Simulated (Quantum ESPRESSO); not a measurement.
# Quick settings and what they miss: BaCd2Sb2 (P1, 5 atoms in the cell)

Self-consistent single point.

```yaml
crystal:
  lattice:
    - [4.83140, 0.00000, 0.00000]
    - [-2.41570, 4.18412, 0.00000]
    - [0.00000, 0.00000, 8.15887]
  atoms:
    - { symbol: Ba, position: [0.97956, 0.99446, 0.00203] }
    - { symbol: Cd, position: [0.68964, 0.36076, 0.63172] }
    - { symbol: Cd, position: [0.33197, 0.67793, 0.36768] }
    - { symbol: Sb, position: [0.65018, 0.32232, 0.27260] }
    - { symbol: Sb, position: [0.34865, 0.64452, 0.72596] }
```

Computed with PBEsol, GBRV 1.5 ultrasoft (PBESOL) pseudopotentials (plane waves; Quantum ESPRESSO 7.5).

Base settings: ecutwfc = 40 Ry; ecutrho = 200 Ry; occupations = smearing; smearing = mp; degauss = 0.0036749 Ry; potentials = {Ba: ba_pbesol_v1.uspp.F.UPF, Cd: cd_pbesol_v1.uspp.F.UPF, Sb: sb_pbesol_v1.4.uspp.F.UPF}; K_POINTS = automatic 4 4 2 0 0 0; conv_thr = 1e-10 Ry; mixing_beta = 0.3.

Tight run (finer mesh or higher cutoff; not a proven limit): ecutwfc: 40 Ry → 56 Ry; ecutrho: 200 Ry → 280 Ry; conv_thr: 1e-10 Ry → 7.3e-11 Ry; K_POINTS: automatic 4 4 2 0 0 0 → automatic 6 6 3 0 0 0. It gave Fermi level (on the code's own zero) 8.33 eV; pressure -1.36 GPa; largest force (vector length) 0.949 eV/Å.

Quick runs, as changes from the base:
- A: the base itself
- B: ecutwfc: 40 Ry → 32 Ry; ecutrho: 200 Ry → 160 Ry; smearing: mp → fd; degauss: 0.0036749 Ry → 0.0099958 Ry; conv_thr: 1e-10 Ry → 7.3e-05 Ry; pseudopotentials: {Ba: ba_pbesol_v1.uspp.F.UPF, Cd: cd_pbesol_v1.uspp.F.UPF, Sb: sb_pbesol_v1.4.uspp.F.UPF} → {Ba: ba_lda_v1.uspp.F.UPF, Cd: cd_lda_v1.uspp.F.UPF, Sb: sb_lda_v1.4.uspp.F.UPF}; K_POINTS: automatic 4 4 2 0 0 0 → automatic 2 2 2 1 1 1 [LDA (PZ)]
- C: ecutwfc: 40 Ry → 28 Ry; ecutrho: 200 Ry → 140 Ry; degauss: 0.0036749 Ry → 0.0147 Ry; K_POINTS: automatic 4 4 2 0 0 0 → automatic 4 4 4 0 0 0
- D: ecutwfc: 40 Ry → 24 Ry; ecutrho: 200 Ry → 120 Ry; conv_thr: 1e-10 Ry → 7.3e-06 Ry; K_POINTS: automatic 4 4 2 0 0 0 → automatic 1 1 1 0 0 0
- E: ecutwfc: 40 Ry → 24 Ry; ecutrho: 200 Ry → 120 Ry; smearing: mp → fd; degauss: 0.0036749 Ry → 0.019992 Ry; pseudopotentials: {Ba: ba_pbesol_v1.uspp.F.UPF, Cd: cd_pbesol_v1.uspp.F.UPF, Sb: sb_pbesol_v1.4.uspp.F.UPF} → {Ba: ba_lda_v1.uspp.F.UPF, Cd: cd_lda_v1.uspp.F.UPF, Sb: sb_lda_v1.4.uspp.F.UPF}; K_POINTS: automatic 4 4 2 0 0 0 → automatic 3 3 3 0 0 0 [LDA (PZ)]

Energies are extrapolated to zero smearing width, which holds to low order in the width alone (under cold and Methfessel-Paxton smearing the free energy itself is taken).

Dashes: energy of B, E, another energy zero; pressure of B, D, not trusted under this conv_thr with d or f elements; time of D, under 30 s.

† marks runs with another functional, U, potentials or spin treatment: their distance from the tight run is not a convergence error alone.

The count of work is k-points × plane waves × bands × iterations; it is no time. Core times come from one kind of shared machine and are given to one figure; runs under 30 s give none.

The starting cell comes from a database of computed structures (which also holds hypothetical and non-ambient phases and stackings), without a prior relaxation at this level. Its atoms were displaced at random from the sites of space group no. 164. The run gives no clean gap (levels at the Fermi energy touch, overlap or are partly filled at this smearing), which alone does not show that the compound is a metal. Without a gap this mesh is coarse (it stands for a supercell whose shortest vector is 16 Å).

```csv
run,energy less tight (meV/atom),pressure less tight (GPa),largest miss in a force vector (eV/Å),count of work / tight,core time / tight (rough)
A,39.6,0.42,0.026,0.22,0.3
B†,–,–,0.253,0.050,0.08
C,478.6,-15.49,0.024,0.25,0.2
D,4727.3,–,1.313,0.0057,–
E†,–,-59.91,0.146,0.075,0.08
```

Among the runs at the tight run's level, the energy misses run from 39.6 to 4727.3 meV/atom.

Left out of this page: 1 run of the series outside the window shown, repeating another row's setting, or not comparable.
